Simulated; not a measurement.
Starting geometry of a relaxation of a model of amorphous Si63N88 on silicon (001), as a machine-learned potential (CHGNet) left it. It is a model cell: composition and starting density were chosen by hand.

```
N88Si127
1.0
   10.94000     0.00000     0.00000
    0.00000    10.94000     0.00000
    0.00000     0.00000    25.90497
Si N
127 88
Direct
  0.17265   0.40161   0.01679
  0.35008   0.11202   0.02639
  0.13654   0.89286   0.98832
  0.35093   0.63221   0.01855
  0.65379   0.45157   0.00207
  0.91881   0.10329   0.97904
  0.63082   0.93519   0.00212
  0.91019   0.68588   0.00966
  0.98420   0.02939   0.07693
  0.25632   0.26375   0.07217
  0.99664   0.51308   0.06264
  0.23950   0.77726   0.06443
  0.50904   0.02065   0.06911
  0.77505   0.23833   0.06283
  0.50152   0.52163   0.06524
  0.74805   0.78346   0.05917
  0.12050   0.14492   0.12228
  0.38774   0.38517   0.12140
  0.11872   0.64186   0.11579
  0.37564   0.89059   0.11801
  0.64088   0.13572   0.12061
  0.86959   0.39017   0.11393
  0.62406   0.65188   0.11460
  0.86509   0.89059   0.12093
  0.99619   0.27729   0.17031
  0.23302   0.00080   0.16966
  0.98945   0.75946   0.17031
  0.25345   0.51761   0.16700
  0.51449   0.24375   0.17765
  0.75362   0.01317   0.17878
  0.50140   0.76962   0.17192
  0.74338   0.51803   0.16721
  0.12610   0.40078   0.22054
  0.30737   0.15464   0.22055
  0.11586   0.87586   0.22430
  0.37762   0.63487   0.22151
  0.62047   0.39272   0.22225
  0.88386   0.16452   0.23123
  0.61892   0.89392   0.23089
  0.86317   0.64041   0.22369
  0.01725   0.97872   0.29033
  0.23355   0.28438   0.28269
  0.00017   0.51992   0.27258
  0.24549   0.74856   0.27334
  0.48324   0.02531   0.27574
  0.74053   0.27650   0.27715
  0.49167   0.50465   0.27764
  0.73521   0.75648   0.28182
  0.09650   0.17800   0.32947
  0.37331   0.38441   0.33628
  0.13245   0.61777   0.32994
  0.35344   0.87535   0.32768
  0.65977   0.15251   0.33890
  0.87377   0.39800   0.32189
  0.60923   0.61914   0.33562
  0.87007   0.87139   0.33405
  0.92173   0.28207   0.39342
  0.17598   0.91477   0.37790
  0.01087   0.74771   0.37575
  0.26826   0.52534   0.39248
  0.45694   0.21295   0.37731
  0.78472   0.02103   0.38529
  0.45860   0.73359   0.37467
  0.64523   0.43595   0.40784
  0.40854   0.37869   0.84213
  0.79747   0.68207   0.68368
  0.69180   0.21106   0.55692
  0.00763   0.52186   0.86386
  0.60271   0.74606   0.52587
  0.55721   0.01624   0.79268
  0.53446   0.48398   0.51230
  0.94821   0.82384   0.74756
  0.63856   0.45519   0.77344
  0.77557   0.60873   0.91575
  0.25677   0.10384   0.46447
  0.13698   0.27808   0.56447
  0.10890   0.32595   0.44619
  0.67718   0.25941   0.83232
  0.45885   0.19937   0.49428
  0.15248   0.88268   0.68834
  0.12171   0.11240   0.65966
  0.51682   0.53037   0.94231
  0.30356   0.43270   0.51163
  0.27285   0.09838   0.75296
  0.25561   0.36709   0.74756
  0.22483   0.50119   0.63308
  0.92132   0.58265   0.58320
  0.51531   0.67091   0.68995
  0.70467   0.01176   0.58211
  0.79400   0.32001   0.94775
  0.31921   0.58388   0.75423
  0.90742   0.27242   0.67601
  0.58097   0.85768   0.64137
  0.63381   0.42304   0.68595
  0.34464   0.28663   0.93178
  0.06216   0.34446   0.92375
  0.55363   0.73199   0.80092
  0.70456   0.14879   0.44757
  0.81273   0.90333   0.49375
  0.86379   0.89860   0.92913
  0.50945   0.75488   0.92201
  0.88323   0.98921   0.69219
  0.10597   0.87455   0.48723
  0.82655   0.42146   0.49830
  0.87281   0.68977   0.47551
  0.12280   0.76578   0.87584
  0.50024   0.24253   0.73793
  0.29016   0.11246   0.84631
  0.29523   0.79544   0.63394
  0.65736   0.54367   0.60900
  0.09956   0.62129   0.96927
  0.88860   0.39653   0.74863
  0.98441   0.89932   0.58560
  0.17511   0.70451   0.78647
  0.35578   0.88718   0.84291
  0.72333   0.07831   0.89250
  0.80845   0.62045   0.79897
  0.79343   0.90536   0.80673
  0.84740   0.50071   0.39701
  0.23140   0.02515   0.56754
  0.34481   0.69259   0.47896
  0.94929   0.35694   0.59474
  0.65870   0.12993   0.68364
  0.14112   0.68230   0.55934
  0.43640   0.91676   0.54181
  0.08285   0.29892   0.79155
  0.38356   0.00604   0.94839
  0.21568   0.44081   0.45056
  0.86195   0.76582   0.79752
  0.25097   0.65541   0.60646
  0.15625   0.22201   0.49499
  0.98208   0.13496   0.28226
  0.23099   0.40775   0.57252
  0.19813   0.31797   0.95475
  0.64878   0.60313   0.80131
  0.42122   0.65559   0.95899
  0.54107   0.33395   0.80441
  0.76298   0.34895   0.79014
  0.57607   0.27424   0.68001
  0.34486   0.24593   0.86614
  0.90478   0.64056   0.41419
  0.21973   0.02517   0.70048
  0.93704   0.38746   0.44676
  0.26435   0.99293   0.99131
  0.34568   0.23505   0.73623
  0.94293   0.25141   0.94953
  0.41037   0.16224   0.96519
  0.22441   0.81728   0.83036
  0.84077   0.94597   0.56236
  0.00200   0.73520   0.58389
  0.04357   0.50847   0.92829
  0.63290   0.00496   0.64441
  0.39093   0.55989   0.50735
  0.45730   0.79654   0.49995
  0.45317   0.67292   0.75145
  0.19364   0.15280   0.60143
  0.11765   0.02392   0.34101
  0.61165   0.17491   0.49970
  0.85375   0.55973   0.85782
  0.33108   0.45624   0.79529
  0.84916   0.56499   0.73604
  0.82473   0.30245   0.54116
  0.54126   0.53407   0.65700
  0.73695   0.24118   0.89402
  0.19784   0.74268   0.50229
  0.44385   0.78507   0.65393
  0.65213   0.75018   0.68279
  0.46037   0.13803   0.22567
  0.43745   0.34396   0.51633
  0.88119   0.56583   0.51881
  0.26989   0.48514   0.69959
  0.66137   0.44930   0.47540
  0.51786   0.89983   0.95270
  0.32073   0.99540   0.88877
  0.36127   0.06334   0.52007
  0.57533   0.10307   0.73954
  0.81616   0.13187   0.68094
  0.61985   0.64236   0.91293
  0.73176   0.98992   0.45018
  0.18496   0.97254   0.44389
  0.38433   0.16982   0.43504
  0.89129   0.13188   0.04241
  0.84509   0.15940   0.41418
  0.14839   0.76362   0.93994
  0.79802   0.60959   0.62386
  0.05462   0.36500   0.85449
  0.38922   0.01227   0.79646
  0.76080   0.01925   0.95733
  0.77465   0.47549   0.95241
  0.63467   0.87787   0.79074
  0.22373   0.54471   0.99949
  0.58938   0.87785   0.56954
  0.09792   0.95896   0.54450
  0.51003   0.11014   0.33080
  0.07356   0.25392   0.38847
  0.88314   0.81271   0.68640
  0.43565   0.42002   0.90716
  0.62400   0.10467   0.83981
  0.99799   0.96921   0.95870
  0.46983   0.78291   0.85557
  0.95332   0.83216   0.47976
  0.32583   0.91031   0.58891
  0.17067   0.13084   0.80322
  0.08881   0.64037   0.83706
  0.10050   0.79949   0.74116
  0.61205   0.24662   0.39764
  0.89312   0.97464   0.76012
  0.02464   0.97748   0.64869
  0.34789   0.65694   0.41408
  0.70934   0.29516   0.00418
  0.84787   0.74356   0.94002
  0.73553   0.76458   0.49287
  0.81837   0.96079   0.86814
  0.05079   0.22249   0.68990
  0.59506   0.60239   0.55450
```

The numbers are results of PBE, scalar-relativistic without spin-orbit coupling (plane waves to 420 eV, PAW), not measurements. Sampling: the zone centre alone; Fermi-Dirac width 0.05 eV; no spin polarisation. One k-point is coarse where levels lie close to the Fermi energy, as here: forces can move by some tenths of an eV/Å on a denser mesh. The cell may change along c alone.

Cut-offs for bonds: Si-Si 2.60 Å, Si-N 2.20 Å, N-N 1.70 Å. Two cations that share two anions don't count as bonded, nor two that share one unless they lie closer than Si-Si 2.38 Å.

Task: What does the relaxation do?

Result: The energy falls by 48 meV/atom in 15 steps, and the largest force component goes from 2.33 to 0.028 eV/Å. The run converged. The volume changes by -0.9 %, to 3072.9 Å³ (the energy change holds a step of up to some meV/atom where a fresh plane-wave basis is taken at the new cell). Stress components of up to 2.8 GPa stay. Mean coordination at one set of cut-offs (Si counts both Si and N neighbours; crystal and film together): Si 3.90 to 3.91, N 3.08 to 3.06. A later run seeded with moments kept them.

Task: Which 6 atoms move most, and how (Å, apart from the cell's own change and a common shift)?

Result: 
```
atom      dx     dy     dz
-----  -----  -----  -----
Si119  -0.73   0.53  -0.51
Si100   0.65  -0.35  -0.46
Si34    0.11   0.40  -0.26
Si67   -0.12   0.38   0.15
Si86   -0.42   0.00   0.01
Si18    0.02  -0.28   0.30
```
